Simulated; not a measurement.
**MoTe2: transverse stress against strain**

MoTe2 (2H layered, P6_3/mmc, 24.170 Å³/atom at rest, c along z) under a strain ε along a direction in the basal plane (axis x), the other axes held. PBE-D3(BJ) in a plane-wave DFT program (PAW, default set), 420 eV, 11×11×3 Γ-centred mesh, Fermi-Dirac smearing 0.05 eV; ions are relaxed within the symmetry of each cell. Stress is positive for a compressed cell.

Here s stands for strain and y for stress zz.

```
strain (%)  stress zz (GPa)
----------  ---------------
-1.20                  0.19
-0.60                  0.08
0.00                   0.00
0.60                  -0.09
1.20                  -0.18
3.00                      ?
```

The 5 complete rows are fitted with a straight line, y against s. Means: s 0, y 0.000. About the means, the sum of products is -0.54600 and the sum of squares of s is 3.6000; the slope is their ratio. Least squares gives y = 0.000 - 0.1517·s. Residuals (row less fit): 0.008, -0.011, 0.000, 0.001, 0.002; standard error 0.008 (degrees of freedom: 3). The slope gives the elastic constant C13 = 15.2 ± 0.4 GPa.

Estimate the missing y (s = 3.00); what did the run itself give?

y = 0.000 - 0.1517 × 3.0 = -0.455 GPa. The calculation gives -0.43 GPa, 0.025 GPa above the prediction (4.0 % of the range of y in the table). The row lies outside the fitted rows, so this is an extrapolation. From the scatter of the fitted rows alone, a prediction at this place has a standard error of 0.015 GPa, so the miss is 1.7 times that.

One order more, fitted to all 11 runs of the series, follows each within 0.01, so the miss is the next term of a smooth law. Rows are the converged runs of the series near zero and its far end; series whose fitted rows scatter by over a few per cent of the range, as at a crossing or softening among them, aren't shown in this form. Most that stay on the fit to the last digits aren't either.
